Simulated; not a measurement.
Reference: AlSb (F-43m), r2SCAN with spin-orbit coupling, rigid bands (plane waves, PAW); axes and stresses refer to this cell.

```
CELL_PARAMETERS angstrom
      0.00000     3.08878     3.08878
      3.08878     0.00000     3.08878
      3.08878     3.08878     0.00000
ATOMIC_POSITIONS crystal
  Al 0.00000 0.00000 0.00000
  Sb 0.75000 0.75000 0.75000
```

The band gap comes out as 1.30 eV and the Seebeck coefficient, n-type 1e19 cm⁻³ is -327 μV/K. The electron conductivity mass is 0.35 mₑ.

Task: Change: hydrostatic pressure -2 GPa. What happens to band gap, Seebeck coefficient, n-type 1e19 cm⁻³, electron conductivity mass?

Result: band gap increases to 1.35 eV; Seebeck coefficient, n-type 1e19 cm⁻³ rises in size to -361 μV/K; electron conductivity mass decreases to 0.31 mₑ.

Task: Change: hydrostatic pressure 10 GPa. What happens to band gap, Seebeck coefficient, n-type 1e19 cm⁻³, electron conductivity mass?

Result: band gap decreases to 1.06 eV; Seebeck coefficient, n-type 1e19 cm⁻³ drops in size to -303 μV/K; electron conductivity mass moves little, to 0.34 mₑ.

Masses are for dilute carriers at 300 K, harmonic means over directions unless an axis is named. Seebeck coefficients are for the stated density at 300 K, with one relaxation time for all states and whether or not that doping can be reached. Stresses and pressures are the targets of the relaxation.  The structure type is held under load, also where the real crystal would transform.
